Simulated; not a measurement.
K₂SO₄ (Pnma, No. 62) was calculated with PBEsol (plane waves, PAW).

Numerical settings: plane-wave cutoff 520 eV, 6×6×4 k mesh (along the axes of the cell as run), Fermi–Dirac smearing 0.01 eV, scalar-relativistic PAW data made under PBE.

Properties against volume:

Shape and atoms are relaxed at each volume.

```csv
V (Å³/atom),P (GPa),direct gap at Γ (eV)
14.755,1.41,5.648
15.063,0.66,5.533
15.370,0.00,5.422
15.678,-0.57,5.313
15.985,-1.05,5.207
```

A straight line through the gaps at Γ against ln V gives a volume deformation potential dE_g(Γ)/d ln V of -5.5 eV: the gap at Γ widens under compression.

Note: the relaxation could not lower the start's symmetry, so the cell can be a saddle point above a distorted one.

The program is an electronic-structure code.
